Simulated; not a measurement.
Formation energy of the localised charge states of Ge_Zn in zinc-blende ZnS (start: the Zn site; 64-site cell, 2×2×2 shifted sampling) against the Fermi level, S-rich (Δμ(Zn) = -1.65 eV, Δμ(Ge) = -0.55 eV, bounded by orthorhombic GeS; only phases computed here count, gases as isolated molecules at 0 K). The numbers are results of PBE, PAW (plane waves to 420 eV), not measurements.

Charges with a result: +2, +1, 0, −1. Others weren't obtained, and one of them could lie lower, also by skipping a charge.

Details: 64-site cell; 2×2×2 shifted k-points; host gap 2.01 eV; charged states image-corrected; not converged in cell size.

Left out: charge −1 (carrier in host band states).

| E_F − E_VBM (eV) | q = +2 | q = +1 | q = 0 |
|---|---|---|---|
| 0.00 | -0.66 | 0.15 | 1.09 |
| 0.25 | -0.15 | 0.40 | 1.09 |
| 0.50 | 0.35 | 0.65 | 1.09 |
| 0.76 | 0.85 | 0.90 | 1.09 |
| 1.01 | 1.36 | 1.15 | 1.09 |
| 1.26 | 1.86 | 1.41 | 1.09 |
| 1.51 | 2.37 | 1.66 | 1.09 |
| 1.76 | 2.87 | 1.91 | 1.09 |
| 2.01 | 3.37 | 2.16 | 1.09 |

Crossings of the lowest lines: (+2/+1) at 0.80 eV; (+1/0) at 0.94 eV.
